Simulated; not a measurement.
MoTe2 (2H layers), cell Te48Mo24, started from the crystal [in the run: it stayed crystalline; mean temperature 422 K (target 420 K)]; MD at a mean temperature of 422 K and a mean pressure of -0.2 GPa, 3.3 ps sampled (in preparation the cell's angles were held), k-points: Γ only, no spin polarisation or spin-orbit coupling.

Prepared at the same level. On the run's last frame a denser k-mesh moved the forces by 0.065 eV/Å rms, the static pressure by -0.32 GPa and the free energy by -17 meV/atom, which is about how far such values are converged. Warnings of the run: datasets by core, stress scf threshold loose, symmetry auto disabled.

Predict the Te-Mo-Te angle; coordination of Mo (bonds up to Mo-Te 3.54 Å) from the program with PBE + D3(BJ), large-core Te.


| Quantity | Result |
|---|---|
| Te-Mo-Te angle | mean 103°, spread 27°, most frequent near 82° |
| coordination of Mo (bonds up to Mo-Te 3.54 Å) | 6.00 (6-fold 100 %) |
